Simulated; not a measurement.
A periodic model of liquid or glassy (it is in mid-quench) silicon oxide (Si24O47): The frame is taken from the quench, at a set temperature of 2320 K (mean kinetic temperature of the ramp that ends there 2399 K), run with the CHGNet potential and a short-range wall. O atoms were pushed apart under 1.9 Å during the dynamics, to hinder bonds among them. The volume is set by the preparation, not predicted. It is a model cell: composition and starting density were chosen by hand, and all elements were melted together. Formal charges leave 2 electrons over. The stretch lasted under a few ps.

```yaml
crystal:
  lattice:
    - [10.27004, 0.00000, 0.00000]
    - [0.00000, 10.27004, 0.00000]
    - [0.00000, 0.00000, 10.27004]
  atoms:
    - { symbol: Si, position: [0.02113, 0.82396, 0.75331] }
    - { symbol: Si, position: [0.65221, 0.31340, 0.57334] }
    - { symbol: Si, position: [0.33284, 0.22740, 0.71724] }
    - { symbol: Si, position: [0.09372, 0.07487, 0.32574] }
    - { symbol: Si, position: [0.12724, 0.41648, 0.96949] }
    - { symbol: Si, position: [0.22079, 0.60737, 0.74423] }
    - { symbol: Si, position: [0.47267, 0.57447, 0.58228] }
    - { symbol: Si, position: [0.67329, 0.22737, 0.11942] }
    - { symbol: Si, position: [0.36127, 0.38726, 0.10790] }
    - { symbol: Si, position: [0.55042, 0.35669, 0.89354] }
    - { symbol: Si, position: [0.16192, 0.31348, 0.50281] }
    - { symbol: Si, position: [0.51048, 0.27177, 0.34797] }
    - { symbol: Si, position: [0.83926, 0.78707, 0.01141] }
    - { symbol: Si, position: [0.81410, 0.45926, 0.01146] }
    - { symbol: Si, position: [0.91036, 0.23741, 0.64025] }
    - { symbol: Si, position: [0.91776, 0.00859, 0.10347] }
    - { symbol: Si, position: [0.05602, 0.11172, 0.84251] }
    - { symbol: Si, position: [0.26371, 0.61174, 0.16850] }
    - { symbol: Si, position: [0.29357, 0.90011, 0.11672] }
    - { symbol: Si, position: [0.92003, 0.95326, 0.50250] }
    - { symbol: Si, position: [0.51937, 0.08626, 0.57713] }
    - { symbol: Si, position: [0.60487, 0.91715, 0.14665] }
    - { symbol: Si, position: [0.21590, 0.57935, 0.45766] }
    - { symbol: Si, position: [0.63033, 0.81386, 0.45651] }
    - { symbol: O, position: [0.66614, 0.81672, 0.03517] }
    - { symbol: O, position: [0.79812, 0.87055, 0.45127] }
    - { symbol: O, position: [0.00393, 0.06340, 0.98864] }
    - { symbol: O, position: [0.37362, 0.08631, 0.66702] }
    - { symbol: O, position: [0.96927, 0.11119, 0.22777] }
    - { symbol: O, position: [0.36179, 0.54683, 0.48136] }
    - { symbol: O, position: [0.42955, 0.95710, 0.11371] }
    - { symbol: O, position: [0.96616, 0.38651, 0.96271] }
    - { symbol: O, position: [0.56473, 0.94982, 0.52882] }
    - { symbol: O, position: [0.76404, 0.36164, 0.13712] }
    - { symbol: O, position: [0.19225, 0.66223, 0.32715] }
    - { symbol: O, position: [0.37372, 0.51528, 0.19652] }
    - { symbol: O, position: [0.90061, 0.86501, 0.14494] }
    - { symbol: O, position: [0.12927, 0.42279, 0.40000] }
    - { symbol: O, position: [0.42801, 0.43191, 0.96932] }
    - { symbol: O, position: [0.38638, 0.62072, 0.72580] }
    - { symbol: O, position: [0.72093, 0.40727, 0.89612] }
    - { symbol: O, position: [0.56990, 0.45063, 0.61802] }
    - { symbol: O, position: [0.16326, 0.74096, 0.80475] }
    - { symbol: O, position: [0.62777, 0.85837, 0.28340] }
    - { symbol: O, position: [0.58136, 0.16592, 0.23245] }
    - { symbol: O, position: [0.60656, 0.34951, 0.41396] }
    - { symbol: O, position: [0.21741, 0.18793, 0.81012] }
    - { symbol: O, position: [0.40724, 0.30566, 0.22819] }
    - { symbol: O, position: [0.13479, 0.61054, 0.59639] }
    - { symbol: O, position: [0.10307, 0.97030, 0.78700] }
    - { symbol: O, position: [0.06620, 0.96281, 0.44423] }
    - { symbol: O, position: [0.18416, 0.56719, 0.04323] }
    - { symbol: O, position: [0.81069, 0.33993, 0.63330] }
    - { symbol: O, position: [0.18952, 0.18688, 0.37759] }
    - { symbol: O, position: [0.74291, 0.05770, 0.10144] }
    - { symbol: O, position: [0.85032, 0.62659, 0.04052] }
    - { symbol: O, position: [0.88375, 0.83042, 0.86148] }
    - { symbol: O, position: [0.21786, 0.32237, 0.05686] }
    - { symbol: O, position: [0.87687, 0.10856, 0.52622] }
    - { symbol: O, position: [0.20224, 0.98803, 0.22667] }
    - { symbol: O, position: [0.92551, 0.14721, 0.77219] }
    - { symbol: O, position: [0.17949, 0.48015, 0.82704] }
    - { symbol: O, position: [0.56910, 0.69552, 0.51333] }
    - { symbol: O, position: [0.29122, 0.32822, 0.59760] }
    - { symbol: O, position: [0.96636, 0.81813, 0.61592] }
    - { symbol: O, position: [0.58134, 0.22691, 0.99282] }
    - { symbol: O, position: [0.35543, 0.74736, 0.12293] }
    - { symbol: O, position: [0.47165, 0.29999, 0.77982] }
    - { symbol: O, position: [0.44987, 0.16807, 0.45027] }
    - { symbol: O, position: [0.06694, 0.27689, 0.61023] }
    - { symbol: O, position: [0.62067, 0.18233, 0.64906] }
```

The numbers are results of PBE, scalar-relativistic without spin-orbit coupling (plane waves to 420 eV, PAW), not measurements. Sampling: the zone centre alone; Fermi-Dirac width 0.1 eV; no spin polarisation.

### Question
What static pressure (without the ions' kinetic part) does the frame have on this sampling and cutoff?

### Answer
-1.12 GPa

### Question
List the forces that the calculation returns.

### Answer

| atom | Fx | Fy | Fz |
|---|---|---|---|
| Si1 | 3.61 | 2.75 | 5.57 |
| Si2 | 0.73 | 5.30 | -0.07 |
| Si3 | 0.70 | 1.31 | 0.13 |
| Si4 | 2.69 | -2.23 | -1.98 |
| Si5 | -0.22 | 3.92 | -0.39 |
| Si6 | 0.08 | 0.62 | -1.09 |
| Si7 | 1.31 | 0.62 | 3.63 |
| Si8 | 0.70 | -3.03 | 0.23 |
| Si9 | -0.90 | -0.70 | -1.21 |
| Si10 | 1.86 | -0.48 | 4.12 |
| Si11 | 3.48 | -2.54 | -4.54 |
| Si12 | -7.12 | -8.87 | -8.23 |
| Si13 | -3.36 | -1.91 | 0.03 |
| Si14 | 2.85 | 0.45 | 0.51 |
| Si15 | 6.50 | -8.02 | -1.48 |
| Si16 | -0.98 | 6.84 | 2.40 |
| Si17 | 4.53 | -3.07 | 0.80 |
| Si18 | -1.14 | 6.70 | 1.26 |
| Si19 | -3.94 | -0.95 | 1.31 |
| Si20 | 0.23 | -1.69 | 2.17 |
| Si21 | -5.70 | -0.02 | -0.90 |
| Si22 | -2.07 | 1.08 | -3.17 |
| Si23 | -5.91 | -1.68 | -1.40 |
| Si24 | 4.68 | 9.36 | -4.58 |
| O25 | 2.18 | 0.27 | -0.41 |
| O26 | -2.63 | -1.33 | 0.06 |
| O27 | 0.60 | 0.95 | -0.89 |
| O28 | 3.75 | -1.35 | -1.45 |
| O29 | -0.13 | -1.57 | 0.28 |
| O30 | 1.93 | -0.58 | -1.12 |
| O31 | 8.20 | 3.13 | -0.25 |
| O32 | 0.36 | 1.30 | 0.85 |
| O33 | 0.92 | -2.60 | -0.36 |
| O34 | -0.10 | 0.08 | -0.30 |
| O35 | 0.83 | -0.38 | -2.30 |
| O36 | 1.41 | 0.02 | 1.14 |
| O37 | 0.23 | -3.55 | -1.25 |
| O38 | 1.60 | 3.81 | 1.11 |
| O39 | 1.85 | 0.01 | 0.59 |
| O40 | 0.23 | -0.83 | -2.39 |
| O41 | -3.29 | 0.85 | -1.43 |
| O42 | 0.41 | 0.64 | 0.13 |
| O43 | -2.52 | 0.40 | -0.34 |
| O44 | -0.70 | -1.92 | 4.62 |
| O45 | 1.61 | 1.45 | 2.08 |
| O46 | 7.94 | 4.82 | 5.25 |
| O47 | -4.24 | 0.01 | 2.74 |
| O48 | 0.71 | -1.82 | 2.33 |
| O49 | 2.60 | -0.76 | -0.30 |
| O50 | -1.44 | -1.29 | -0.96 |
| O51 | -0.67 | 0.91 | -1.55 |
| O52 | -2.45 | -1.32 | 0.13 |
| O53 | -6.59 | 4.71 | -1.90 |
| O54 | -1.35 | 1.85 | 2.69 |
| O55 | 1.14 | 0.61 | -0.14 |
| O56 | -0.65 | -2.28 | -0.65 |
| O57 | 1.27 | -1.01 | 0.76 |
| O58 | 0.60 | -0.25 | 0.36 |
| O59 | 0.02 | 0.97 | 1.47 |
| O60 | -0.41 | -0.66 | -0.28 |
| O61 | -2.00 | 2.51 | -1.11 |
| O62 | -0.55 | -1.58 | 0.09 |
| O63 | -2.40 | -5.07 | 2.40 |
| O64 | 0.61 | -0.17 | 0.02 |
| O65 | -1.66 | 1.56 | -3.16 |
| O66 | -0.26 | 1.37 | -1.32 |
| O67 | -3.23 | -1.84 | 1.16 |
| O68 | -2.97 | -1.50 | -2.50 |
| O69 | 1.18 | -0.37 | 0.85 |
| O70 | -5.74 | -1.02 | 2.71 |
| O71 | 1.17 | -0.96 | -0.55 |
(forces in eV/Å)
